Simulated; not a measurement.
Step 6 of a relaxation of a melt-quenched model of amorphous hafnia (Hf$_{18}$O$_{35}$). It is a model cell: composition and starting density were chosen by hand, and all elements were melted together.

```yaml
crystal:
  lattice:
    - [8.60701, -0.20220, -0.19247]
    - [-0.20220, 9.01619, -0.10050]
    - [-0.19247, -0.10050, 8.84861]
  atoms:
    - { symbol: Hf, position: [0.40147, 0.04853, 0.19387] }
    - { symbol: Hf, position: [0.77689, 0.10986, 0.27150] }
    - { symbol: Hf, position: [0.25000, 0.60242, 0.55718] }
    - { symbol: Hf, position: [0.38763, 0.30901, 0.84520] }
    - { symbol: Hf, position: [0.35577, 0.87707, 0.78959] }
    - { symbol: Hf, position: [0.35029, 0.68239, 0.13454] }
    - { symbol: Hf, position: [0.18389, 0.17788, 0.54513] }
    - { symbol: Hf, position: [0.64143, 0.15697, 0.64206] }
    - { symbol: Hf, position: [0.02815, 0.19325, 0.95328] }
    - { symbol: Hf, position: [0.00126, 0.60996, 0.89315] }
    - { symbol: Hf, position: [0.94547, 0.88766, 0.59816] }
    - { symbol: Hf, position: [0.66678, 0.48349, 0.14394] }
    - { symbol: Hf, position: [0.87053, 0.47953, 0.48968] }
    - { symbol: Hf, position: [0.01964, 0.83375, 0.24483] }
    - { symbol: Hf, position: [0.15914, 0.37269, 0.23188] }
    - { symbol: Hf, position: [0.63838, 0.56341, 0.76376] }
    - { symbol: Hf, position: [0.59265, 0.81116, 0.42789] }
    - { symbol: Hf, position: [0.72739, 0.93397, 0.91645] }
    - { symbol: O, position: [0.96778, 0.22872, 0.18485] }
    - { symbol: O, position: [0.15769, 0.26814, 0.76151] }
    - { symbol: O, position: [0.55875, 0.03808, 0.38854] }
    - { symbol: O, position: [0.32744, 0.88261, 0.01312] }
    - { symbol: O, position: [0.05832, 0.41041, 0.99868] }
    - { symbol: O, position: [0.40998, 0.19435, 0.62207] }
    - { symbol: O, position: [0.23229, 0.91345, 0.28668] }
    - { symbol: O, position: [0.28433, 0.21748, 0.33129] }
    - { symbol: O, position: [0.27451, 0.19601, 0.03481] }
    - { symbol: O, position: [0.62203, 0.33617, 0.79996] }
    - { symbol: O, position: [0.56085, 0.76392, 0.84361] }
    - { symbol: O, position: [0.92258, 0.96740, 0.08150] }
    - { symbol: O, position: [0.98762, 0.06578, 0.45131] }
    - { symbol: O, position: [0.16576, 0.97743, 0.67503] }
    - { symbol: O, position: [0.26791, 0.57275, 0.32054] }
    - { symbol: O, position: [0.83793, 0.12089, 0.81748] }
    - { symbol: O, position: [0.68846, 0.62617, 0.54719] }
    - { symbol: O, position: [0.55691, 0.64425, 0.25670] }
    - { symbol: O, position: [0.63247, 0.26891, 0.18787] }
    - { symbol: O, position: [0.09821, 0.39496, 0.47786] }
    - { symbol: O, position: [0.76364, 0.27355, 0.48316] }
    - { symbol: O, position: [0.45133, 0.49674, 0.99910] }
    - { symbol: O, position: [0.81028, 0.86192, 0.34876] }
    - { symbol: O, position: [0.88315, 0.49818, 0.71948] }
    - { symbol: O, position: [0.71112, 0.93860, 0.61810] }
    - { symbol: O, position: [0.90372, 0.80777, 0.81259] }
    - { symbol: O, position: [0.19653, 0.67807, 0.77767] }
    - { symbol: O, position: [0.62804, 0.98775, 0.11450] }
    - { symbol: O, position: [0.39726, 0.78190, 0.56319] }
    - { symbol: O, position: [0.86161, 0.52936, 0.27252] }
    - { symbol: O, position: [0.52092, 0.05130, 0.83173] }
    - { symbol: O, position: [0.03429, 0.70861, 0.49221] }
    - { symbol: O, position: [0.77009, 0.58943, 0.97143] }
    - { symbol: O, position: [0.40369, 0.48887, 0.68543] }
    - { symbol: O, position: [0.09362, 0.68965, 0.09675] }
```

Calculation: PBE, scalar-relativistic without spin-orbit coupling (plane waves to 420 eV, PAW). Sampling: the zone centre alone; Fermi-Dirac width 0.02 eV; no spin polarisation.

Question: Give the forces on the atoms.

Answer: 
| atom | Fx | Fy | Fz |
|---|---|---|---|
| Hf1 | 0.03 | -0.20 | 0.01 |
| Hf2 | 0.07 | 0.00 | 0.14 |
| Hf3 | 0.09 | -0.07 | 0.04 |
| Hf4 | 0.02 | 0.01 | 0.00 |
| Hf5 | -0.04 | 0.14 | -0.04 |
| Hf6 | 0.02 | 0.46 | 0.20 |
| Hf7 | 0.09 | 0.05 | 0.07 |
| Hf8 | -0.21 | -0.01 | -0.18 |
| Hf9 | 0.21 | -0.21 | -0.21 |
| Hf10 | 0.06 | -0.03 | -0.01 |
| Hf11 | 0.05 | 0.08 | 0.01 |
| Hf12 | -0.19 | 0.05 | -0.18 |
| Hf13 | -0.14 | 0.07 | 0.22 |
| Hf14 | -0.13 | 0.04 | -0.05 |
| Hf15 | -0.28 | -0.11 | 0.17 |
| Hf16 | 0.06 | -0.10 | -0.06 |
| Hf17 | -0.15 | -0.24 | -0.33 |
| Hf18 | -0.27 | 0.06 | -0.51 |
| O19 | 0.08 | 0.21 | 0.11 |
| O20 | 0.02 | -0.05 | -0.02 |
| O21 | -0.01 | 0.18 | 0.12 |
| O22 | 0.12 | -0.20 | 0.12 |
| O23 | 0.19 | 0.24 | 0.14 |
| O24 | -0.07 | 0.07 | -0.04 |
| O25 | 0.13 | 0.17 | 0.03 |
| O26 | -0.14 | 0.04 | -0.02 |
| O27 | -0.03 | -0.02 | -0.15 |
| O28 | 0.00 | -0.01 | -0.06 |
| O29 | 0.00 | -0.04 | -0.01 |
| O30 | 0.27 | 0.06 | 0.25 |
| O31 | -0.13 | -0.12 | 0.07 |
| O32 | -0.09 | -0.03 | 0.02 |
| O33 | 0.00 | -0.19 | -0.26 |
| O34 | 0.29 | -0.05 | 0.34 |
| O35 | 0.10 | -0.08 | -0.01 |
| O36 | 0.14 | -0.07 | -0.12 |
| O37 | -0.08 | 0.04 | -0.12 |
| O38 | -0.02 | 0.07 | -0.08 |
| O39 | 0.05 | 0.10 | 0.06 |
| O40 | -0.14 | -0.04 | 0.20 |
| O41 | 0.01 | 0.01 | 0.12 |
| O42 | 0.00 | -0.06 | 0.02 |
| O43 | 0.08 | -0.01 | 0.09 |
| O44 | -0.06 | 0.01 | -0.10 |
| O45 | -0.11 | 0.07 | -0.07 |
| O46 | -0.01 | 0.08 | 0.02 |
| O47 | 0.08 | 0.04 | 0.05 |
| O48 | 0.16 | -0.13 | -0.13 |
| O49 | -0.02 | -0.15 | -0.08 |
| O50 | -0.04 | -0.06 | -0.01 |
| O51 | -0.03 | -0.07 | 0.12 |
| O52 | -0.03 | 0.05 | 0.03 |
| O53 | 0.04 | -0.08 | 0.09 |
(forces in eV/Å)
